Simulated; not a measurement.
## A computed series for PbI2: element substitutions

Take PbI₂ in the CdI2 type structure (space group P-3m1, No. 164; a = 4.559 Å, c = 6.973 Å) as the base.

Each row replaces one element on all its sites; cell and atoms are relaxed.

Calculations: Kohn–Sham DFT with the PBE-D3(BJ) functional, run with PAW and 420 eV plane waves, no spin-orbit coupling, earlier PAW set.

| change | band gap | shortest interatomic distance |
|---|---|---|
| base | 2.19 eV | 3.240 Å |
| Pb → Os | 0.88 eV | 2.687 Å |
| Pb → Cu | zero | 2.757 Å |
| I → Rh | zero | 2.706 Å |

With I, Os and Pb present, leaving out spin-orbit coupling can change the band edges. Whether these cells are dynamically stable was not tested. As relaxed here, OsI2, CuI2 and Rh2Pb are hypothetical phases, not in the database extracts checked. All final runs are without spin polarisation. An odd electron count without spin: CuI2. Rh2Pb changed shape or symmetry markedly on relaxing and may have left the parent's structure type. Rh2Pb has a high density of states at the Fermi level and may be magnetic at this level.
